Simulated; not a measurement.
# A self-consistent single point of CsSbO₃ (Pm-3m, 5 atoms in the cell) with the unnamed code

Level of theory: PBEsol, PAW files made with PBE (plane waves; the unnamed code).

Input as run:

Unnamed-code input:
```yaml
crystal:
  lattice:
    - [4.21598500, 0.00000000, 0.00000000]
    - [0.00000000, 4.21598500, 0.00000000]
    - [0.00000000, 0.00000000, 4.21598500]
  atoms:
    - { symbol: Cs, position: [0.00000000, 0.00000000, 0.00000000] }
    - { symbol: Sb, position: [0.50000000, 0.50000000, 0.50000000] }
    - { symbol: O, position: [0.50000000, 0.50000000, 0.00000000] }
    - { symbol: O, position: [0.00000000, 0.50000000, 0.50000000] }
    - { symbol: O, position: [0.50000000, 0.00000000, 0.50000000] }
kpoints:
  mp_grid: { grid: [8, 8, 8] }
hamiltonian:
  xc: pbesol
  pseudopotentials: { paw: { folder: ./paw }, kind: paw }
scf:
  occupations: { method: fermi_dirac, width: 0.1 }
output:
  forces: true
  eigenvalues: true
  stress: true
```

The program printed (abridged):

```
WARN basis.ecutwfc = 420 eV, the default
WARN dft: RAYON_NUM_THREADS=1 ignored (pool sized by the plan → 1); use --threads N
Pseudopotentials: kind: paw
Pseudopotential: Cs, paw, valence charge 9
Pseudopotential: Sb, paw, valence charge 15
Pseudopotential: O, paw, valence charge 6
Crystal: 5 atoms, lattice volume = 74.937 Å³
Basis set: ecut = 420 eV, 1419 PW (Γ), exchange–correlation on 60×60×60 points (8 copies of the dense FFT grid, shifted against one another)
Bands: 26, of which v1, the nominal top of the filled ones, is band 21 counted from 1 (20 counted from 0)
Symmetry: 48 space group operations
Space group: Pm-3m (ITA 221), of the structure as read, at distance tolerance 4.2e-5 Å
k-points: 35 of 512
PAW frozen core: Cs, regenerated for the run's functional, and the local potential with it
PAW frozen core: Sb, regenerated for the run's functional, and the local potential with it
PAW frozen core: O, regenerated for the run's functional, and the local potential with it
Initial density: superposition of atomic densities (chi_scale 0.1, normalization cell, long waves kept (reshape's long-wave potential 0.00 eV rms))
Initial wavefunctions: pseudopotential atomic-orbital guess
Eigensolver: davidson
Functional: x = pbesol(κ = 0.804, μ = 0.12345679012345678), c = pbesol(β = 0.046)
SCF iter   1: F=—  HF=-13677.010393 eV  |F-HF|=—  |Δ(HF+E_count)|=         —  Δρ=6.36e-2  dr2=3.59e0  ethr=3.10e-3  ⟨swp⟩=6.3  Hψ=4557  notcnv=0
all-band conjugate gradients solve this SCF's bands
preconditioner: auto → Kerker (q_TF=auto, 2.477 Å⁻¹)
SCF iter   2: F=—  HF=-13676.334213 eV  |F-HF|=—  |Δ(HF+E_count)|=   6.76e-1  Δρ=3.79e-2  dr2=1.92e0  ethr=3.10e-3  ⟨swp⟩=2.5  Hψ=1354  notcnv=0  defer=19
SCF iter   3: F=—  HF=-13675.553821 eV  |F-HF|=—  |Δ(HF+E_count)|=   7.80e-1  Δρ=9.04e-3  dr2=1.83e-1  ethr=3.10e-3  ⟨swp⟩=3.6  Hψ=1949  notcnv=0  defer=18
SCF iter   4: F=—  HF=-13675.475487 eV  |F-HF|=—  |Δ(HF+E_count)|=   7.83e-2  Δρ=4.03e-3  dr2=2.20e-2  ethr=4.35e-4  ⟨swp⟩=3.5  Hψ=1726  notcnv=0  defer=12
SCF iter   5: F=—  HF=-13675.469544 eV  |F-HF|=—  |Δ(HF+E_count)|=   5.94e-3  Δρ=9.47e-4  dr2=6.80e-4  ethr=5.24e-5  ⟨swp⟩=2.2  Hψ=1436  notcnv=0  defer=12
SCF iter   6: F=—  HF=-13675.469911 eV  |F-HF|=—  |Δ(HF+E_count)|=   3.67e-4  Δρ=1.97e-4  dr2=3.61e-5  ethr=1.62e-6  ⟨swp⟩=2.2  Hψ=1728  notcnv=0  defer=12
SCF iter   7: F=—  HF=-13675.469886 eV  |F-HF|=—  |Δ(HF+E_count)|=   2.46e-5  Δρ=8.68e-5  dr2=5.97e-6  ethr=8.59e-8  ⟨swp⟩=2.1  Hψ=1608  notcnv=0  defer=12
SCF iter   8: F=—  HF=-13675.469894 eV  |F-HF|=—  |Δ(HF+E_count)|=   7.92e-6  Δρ=2.05e-5  dr2=3.90e-7  ethr=1.42e-8  ⟨swp⟩=2.0  Hψ=1505  notcnv=0  defer=12
SCF iter   9: F=-13675.469895 eV  HF=-13675.469895 eV  |F-HF|=2.32e-9  |Δ(HF+E_count)|=   2.90e-7  Δρ=3.20e-6  dr2=5.83e-9  ethr=2.38e-10  ⟨swp⟩=9.0  Hψ=4780  notcnv=0
SCF 1 converged in 9 iterations: F = -13675.469895 eV  dr2 = 5.83e-9
SCF converged after 9 iterations
Free energy (F): -13675.469895 eV
Harris-Foulkes:  -13675.469895 eV  (|F-HF|=2.32e-9)
Internal energy: -13675.413484 eV  (E = F + TS)
E sigma→0 (E₀):  -13675.441689 eV
Entropy (-TS):   -0.056410 eV (-11.282 meV/atom)
Fermi energy:    8.449086 eV
--- Per-component energies (eV) ---
  E_band       = -149.716480
  E_kinetic    = 810.292286
  E_local      = -2771.538080  (includes V_loc(G=0)·N_el)
  E_nonlocal   = 575.051765
  E_hartree    = 1117.331369
  E_xc         = -488.061956
  E_vxc        = -500.576935  (∫ρ·V_xc dr)
  E_paw        = -9917.663813  (= ΣΔE_a)
  E_vpaw       = -497.613220  (= ΣTr[D̂ρ^β])
  E_aug_tail   = 0.002419  (compensation charges beyond the density's cutoff)
  E_ewald      = -3001.409357
  E_core_change = 0.581883  (= ΣΔE_core)
  E_smearing   = -0.056410  (= −TS)
  E_closure    = 0.000000  (closes the sum)
  Σ components = -13675.469895   (vs F -13675.469895, Δ=0.00e0)
--- Forces (eV/Å), atoms counted from 1 ---
  atom   1  Cs    -0.00000000     0.00000000    -0.00000000
   [... zero for the other atoms too ...]
  max |Σ_I F_I| component: 6.98e-29 eV/Å
--- Stress (GPa, compression-positive) ---
       -5.915470       0.000000       0.000000
        0.000000      -5.915470       0.000000
        0.000000       0.000000      -5.915470
  P = ⅓ Tr σ = -5.9155 GPa (-59.155 kbar)
  The stress holds the Pulay correction. Without it, at fixed plane waves, as pw.x and ABINIT print it: P = -6.2390 GPa
--- Band table (eV; the first three rows and the last of 35) ---
  k-point 0: bands = ["-20.6758", "-20.6758", "-20.5502", "-20.5502", "-20.5502", "-10.5901", "-8.5438", "-7.3242", "-7.3242", "1.9566", "1.9566", "1.9566", "4.2395", "4.2395", "4.2395", "5.1633", "7.4207", "7.4207", "7.4207", "8.2127", "8.2127", [...]
  k-point 1: bands = ["-20.6758", "-20.6710", "-20.5506", "-20.5506", "-20.5502", "-10.5189", "-8.5766", "-7.4324", "-7.3219", "1.9285", "2.0378", "2.0378", "3.7825", "4.1786", "4.1786", "5.8745", "7.3549", "7.3789", "7.3789", "8.1499", "8.1499", [...]
  k-point 2: bands = ["-20.6757", "-20.6593", "-20.5518", "-20.5518", "-20.5501", "-10.3135", "-8.7003", "-7.6775", "-7.3163", "1.7862", "2.2699", "2.2699", "3.4772", "3.9847", "3.9847", "6.5353", "7.2045", "7.3021", "7.3021", "7.9960", "7.9960", [...]
  k-point 34: bands = ["-20.6253", "-20.6253", "-20.5565", "-20.5565", "-20.5565", "-9.4169", "-8.2223", "-8.2223", "-8.2223", "-2.4520", "2.1682", "2.1682", "2.1682", "6.5093", "6.5093", "7.9183", "7.9183", "7.9183", "8.3339", "8.3339", "8.3339", [...]
```

The run converged in 9 iterations.

The starting cell comes from a database of computed structures (which also holds hypothetical and non-ambient phases and stackings), without a prior relaxation at this level. Its lattice was rescaled by a random factor within 2.5 % of one. Spin-orbit coupling is off. With a pressure of about -6 GPa the cell is away from its equilibrium volume at this level. The unnamed code's pressure includes its estimate of the finite-basis (Pulay) stress. The run gives no clean gap (levels at the Fermi energy touch, overlap or are partly filled at this smearing), which alone does not show that the compound is a metal.
